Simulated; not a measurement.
**W with two functionals, x(Mo) = 0.5, 4 atoms, P4/nmm**

The parent structure is W in the bcc (W type) structure (space group Im-3m, No. 229; a = 3.184 Å).

(Cell as relaxed with PBE.)

Levels (PAW): PBE (420 eV, no spin-orbit coupling); PBEsol (420 eV, scalar-relativistic without spin-orbit coupling).

Each level relaxes its own structure.

```csv
base,PBE,PBEsol
volume per atom,16.13 Å³,15.69 Å³
lattice parameter a,3.184 Å,3.154 Å
band gap,zero,zero
```

Now apply this change: a fraction x = 0.5 of the W sites is given to Mo, ordered in a cell of 4 atoms (starting symmetry P4/nmm) and fully relaxed.

```tsv
quantity	PBE	PBEsol
shortest interatomic distance	2.744 Å	___
deviation of the volume from the linear (Vegard-type) interpolation	0.0 %	___
band gap	zero	___
```

Question: Predict the PBEsol column.

Answer: 
- shortest interatomic distance, PBEsol: 2.717 Å
- deviation of the volume from the linear (Vegard-type) interpolation, PBEsol: 0.0 %
- band gap, PBEsol: zero

PBE's shortest interatomic distance lies 0.027 Å above PBEsol's (1.0 %); the two agree on the deviation of the volume from the linear and band gap. Neither level is exact; PBEsol is the comparison here, not a measurement.

Each cell is one ordered arrangement of few atoms, which overstates ordering effects compared with a random alloy. Stability against distortions was not tested. All final runs are without spin polarisation.
